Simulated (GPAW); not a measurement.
## A short convergence ladder for BAs (R3m, 2 atoms in the cell)

```xyz
2
Lattice="0.0000 2.3828 2.3828 2.3828 0.0000 2.3828 2.3828 2.3828 0.0000" Properties=species:S:1:pos:R:3 pbc="T T T"
B      0.0289     0.0289     0.0289
As     1.1914     1.1914     1.1914
```

Base method: PBE, GPAW PAW datasets PBE (gpaw-data 1.0.1) (plane waves; GPAW).

Base settings: mode = pw; ecut = 900 eV; xc = PBE; kpts = 5 5 5; mesh shift (steps) = 0 0 0; occupations.name = fermi-dirac; occupations.width = 0.02 eV; nbands = -6; convergence.density = 1e-05 e/electron; convergence.bands = -4.

**The width of Fermi-Dirac smearing**

The mesh stays at the base's, so the ladder's end is converged at best in this setting alone.

Only quantities that move along the ladder and can be compared are tabulated.

| occupations.width | free energy less the last step's (meV/atom) | largest difference of a force vector from the last step's (eV/Å) |
|---|---|---|
| 1 eV | -231.23 | 0.236 |
| 0.5 eV | -24.62 | 0.096 |
| 0.2 eV | -1.03 | 0.021 |
| 0.1 eV | 0.00 | 0.000 |

Widest occupations.width that holds the forces within 0.01 eV/Å: not settled: the last two steps still differ by 0.021 eV/Å, over half the tolerance, so the ladder does not show it.

Widest occupations.width that holds the free energy within 5 meV/atom of the last step, with all finer ones: 0.2 eV; the step before is off by 25 meV/atom.

On the base run: the starting cell has typed, rounded lattice constants, without a prior relaxation at this level. Its lattice was rescaled by up to half a per cent. One atom was moved a little off its site on purpose.
